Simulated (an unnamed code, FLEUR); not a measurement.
A FLEUR input for a self-consistent single point of MgNiF6 (R-3, 8 atoms in the cell) (DFT, PBEsol, all-electron FLAPW (FLEUR), scalar-relativistic valence):

Input of the input generator:

```
MgNiF6 crystal
&input film=f /
4.5381296561 2.6200903786 8.2336879031
-4.5381296561 2.6200903786 8.2336879031
0.0000000000 -5.2401807572 8.2336879031
1.0
1.0 1.0 1.0

8
12 0.5000000000 0.5000000000 0.5000000000
28 0.0000000000 0.0000000000 0.0000000000
9 0.3729700000 0.7693670000 0.0941500000
9 0.6270300000 0.2306330000 0.9058500000
9 0.0941500000 0.3729700000 0.7693670000
9 0.9058500000 0.6270300000 0.2306330000
9 0.7693670000 0.0941500000 0.3729700000
9 0.2306330000 0.9058500000 0.6270300000

&comp jspins=1 /
&exco xctyp='PBEs' /
&kpt div1=6 div2=6 div3=6 gamma=t /
&end /
```

```xml
<?xml version="1.0" encoding="UTF-8" standalone="no"?>
<fleurInput fleurInputVersion="0.39">
   <comment>
      MgNiF6 crystal                                                                                      
   </comment>
   <calculationSetup>
      <cutoffs Kmax="4.7" Gmax="18.8" GmaxXC="18.8" numbands="0"/>
      <scfLoop itmax="100" minDistance="0.00001" maxIterBroyd="40" imix="Anderson" alpha="0.05" precondParam="0.0" spinf="2.0"/>
      <coreElectrons ctail="T" frcor="F" kcrel="0" coretail_lmax="0"/>
      <xcFunctional name="PBEs" relativisticCorrections="F"/>
      <magnetism jspins="1"/>
      <soc l_soc="F" theta="0.0" phi="0.0" spav="F"/>
      <expertModes spex="0" secvar="F"/>
      <geometryOptimization l_f="T" forcealpha="1.0" forcemix="BFGS" epsdisp="0.00001" epsforce="0.00001"/>
      <ldaU l_linMix="F" mixParam="0.05" spinf="1.0"/>
   </calculationSetup>
   <cell>
      <bzIntegration valenceElectrons="68.0" mode="hist" fermiSmearingEnergy="0.00499791">
         <kPointListSelection listName="default-1"/>
         <!-- k-points included here -->
         <xi:include xmlns:xi="http://www.w3.org/2001/XInclude" href="kpts.xml"> </xi:include>
      </bzIntegration>
      <!-- symmetry operations included here -->
      <xi:include xmlns:xi="http://www.w3.org/2001/XInclude" href="sym.xml"> </xi:include>
      <bulkLattice scale="1.0">
         <bravaisMatrix>
            <row-1>    4.5381296560999997     2.6200903786000000     8.2336879030999999</row-1>
            <row-2>   -4.5381296560999997     2.6200903786000000     8.2336879030999999</row-2>
            <row-3>    0.0000000000000000    -5.2401807572000001     8.2336879030999999</row-3>
         </bravaisMatrix>
      </bulkLattice>
   </cell>
   <atomSpecies>
      <species name="Magnesium (Mg)" element="Mg" atomicNumber="12">
         <mtSphere radius="2.39" gridPoints="823" logIncrement="0.014"/>
         <atomicCutoffs lmax="10" lnonsphr="8"/>
         <electronConfig flipSpins="F">
            <coreConfig>(1s1/2)</coreConfig>
            <valenceConfig>(2s1/2) (2p1/2) (2p3/2) (3s1/2)</valenceConfig>
         </electronConfig>
         <energyParameters s="3" p="3" d="3" f="4"/>
         <lo type="SCLO" l="0" n="2" eDeriv="0"/>
         <lo type="SCLO" l="1" n="2" eDeriv="0"/>
      </species>
      <species name="Nickel (Ni)" element="Ni" atomicNumber="28">
         <mtSphere radius="2.00" gridPoints="691" logIncrement="0.018"/>
         <atomicCutoffs lmax="8" lnonsphr="6"/>
         <electronConfig flipSpins="F">
            <coreConfig>(1s1/2) (2s1/2) (2p1/2) (2p3/2) (3s1/2)</coreConfig>
            <valenceConfig>(3p1/2) (3p3/2) (4s1/2) (3d3/2) (3d5/2)</valenceConfig>
            <stateOccupation state="(3d3/2)" spinUp="1.6" spinDown="1.6"/>
            <stateOccupation state="(3d5/2)" spinUp="2.4" spinDown="2.4"/>
         </electronConfig>
         <energyParameters s="4" p="4" d="3" f="4"/>
         <lo type="SCLO" l="1" n="3" eDeriv="0"/>
      </species>
      <species name="Fluorine (F)" element="F" atomicNumber="9">
         <mtSphere radius="1.13" gridPoints="391" logIncrement="0.027"/>
         <atomicCutoffs lmax="6" lnonsphr="4"/>
         <electronConfig flipSpins="F">
            <coreConfig>(1s1/2)</coreConfig>
            <valenceConfig>(2s1/2) (2p1/2) (2p3/2)</valenceConfig>
            <stateOccupation state="(2p1/2)" spinUp="0.8333333333333" spinDown="0.8333333333333"/>
            <stateOccupation state="(2p3/2)" spinUp="1.6666666666667" spinDown="1.6666666666667"/>
         </electronConfig>
         <energyParameters s="2" p="2" d="3" f="4"/>
      </species>
   </atomSpecies>
   <atomGroups>
      <atomGroup species="Magnesium (Mg)">
         <relPos label="                   1">1.000/2.000 1.000/2.000 1.000/2.000</relPos>
         <force calculate="T" relaxXYZ="TTT"/>
      </atomGroup>
      <atomGroup species="Nickel (Ni)">
         <relPos label="                   2">.0000000000 .0000000000 .0000000000</relPos>
         <force calculate="T" relaxXYZ="TTT"/>
      </atomGroup>
      <atomGroup species="Fluorine (F)">
         <relPos label="                   3">.3729700000 -.2306330000 .0941500000</relPos>
         <relPos label="                   4">-.3729700000 .2306330000 -.0941500000</relPos>
         <relPos label="                   5">.0941500000 .3729700000 -.2306330000</relPos>
         <relPos label="                   6">-.0941500000 -.3729700000 .2306330000</relPos>
         <relPos label="                   7">-.2306330000 .0941500000 .3729700000</relPos>
         <relPos label="                   8">.2306330000 -.0941500000 -.3729700000</relPos>
         <force calculate="T" relaxXYZ="TTT"/>
      </atomGroup>
   </atomGroups>
   <output dos="F" band="F" slice="F">
      <checks vchk="F" cdinf="F"/>
      <bandDOS minEnergy="-.5*Htr" maxEnergy="0.5*Htr" sigma="0.015" storeEVData="T"/>
      <vacuumDOS vacdos="F" integ="F" star="F" nstars="0" locx1="0.0" locy1="0.0" locx2="0.0" locy2="0.0" nstm="0" tworkf="0.0"/>
      <unfoldingBand unfoldBand="F" supercellX="1" supercellY="1" supercellZ="1"/>
      <plotting iplot="0" polar="F">
         <plot TwoD="T" vec1="  1.0  0.0  0.0" vec2="  0.0  1.0  0.0" vec3="  0.0  0.0  1.0" zero="  0.0  0.0  0.0" file="plot"/>
      </plotting>
      <chargeDensitySlicing numkpt="0" minEigenval="0.0" maxEigenval="0.0" nnne="0" pallst="F"/>
      <specialOutput eonly="F"/>
      <magneticCircularDichroism mcd="F" energyLo="-10.0" energyUp="0.0"/>
   </output>
  <!-- We include the file relax.xml here to enable relaxations (see documentation) -->
  <xi:include xmlns:xi="http://www.w3.org/2001/XInclude" href="relax.xml"> <xi:fallback/> </xi:include>
</fleurInput>
```

Question: Translate this input to the unnamed code.

Answer: This is the input that was run; spellings and numerical settings could be chosen otherwise.

Unnamed-code input:
```yaml
# MgNiF6
crystal:
  lattice:
    - [2.401475, 1.386492, 4.357080]
    - [-2.401475, 1.386492, 4.357080]
    - [0.000000, -2.772984, 4.357080]
  atoms:
    - { symbol: Mg, position_ang: [0.000000, 0.000000, 6.535620] }
    - { symbol: Ni, position_ang: [0.000000, 0.000000, 0.000000] }
    - { symbol: F, position_ang: [-0.951937, 1.322765, 5.387473] }
    - { symbol: F, position_ang: [0.951937, -1.322765, 7.683767] }
    - { symbol: F, position_ang: [-0.669579, -1.485784, 5.387473] }
    - { symbol: F, position_ang: [0.669579, 1.485784, 7.683767] }
    - { symbol: F, position_ang: [1.621517, 0.163020, 5.387473] }
    - { symbol: F, position_ang: [-1.621517, -0.163020, 7.683767] }
kpoints:
  mp_grid:
    grid: [6, 6, 6]
hamiltonian:
  xc: pbesol
  pseudopotentials:
    paw: { folder: ./paw }
    kind: paw
scf:
  occupations:
    method: fermi_dirac
    width: 0.136
output:
  forces: true
  eigenvalues: true
  stress: true
```

Basis settings and potentials, where a program has them, do not carry over. This input uses DFT, PBEsol, plane waves, PAW files made with PBE.

The starting cell comes from a database of computed structures (which also holds hypothetical and non-ambient phases and stackings), without a prior relaxation at this level.
